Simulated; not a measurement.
The parent structure is ZnO in the wurtzite structure (space group P6_3mc, No. 186; a = 3.2298 Å, c = 5.2148 Å).

Method: Kohn–Sham DFT with the PBEsol functional, run with PAW and 420 eV plane waves, without spin-orbit coupling.

Base values:

* **Density**: 5.74 g/cm³
* **Gap character**: direct at Γ
* **Band gap**: 0.70 eV
* **Smallest direct gap**: 0.70 eV

The change: Ti takes the place of Zn on all its sites; the structure is relaxed again.

### Question
Predict the new density.

### Answer
The density drops by 1.12 g/cm³, from 5.74 g/cm³ to 4.62 g/cm³.

### Question
What does the calculation give for the gap character after the change?

### Answer
The gap character changes from direct at Γ to indirect, K → K–Γ (11 % along).

### Question
Predict the new band gap.

### Answer
The band gap decreases by 0.47 eV to 0.23 eV.

### Question
What happens to the smallest direct gap?

### Answer
The smallest direct gap drops by 0.40 eV (0.70 eV → 0.30 eV).

Whether these cells are dynamically stable was not tested. As relaxed here, TiO is a hypothetical phase, not in the database extracts checked. The final runs are not spin-polarised. TiO changed shape or symmetry markedly on relaxing and may have left the parent's structure type. The zero or small gap of TiO can change with the level of theory.
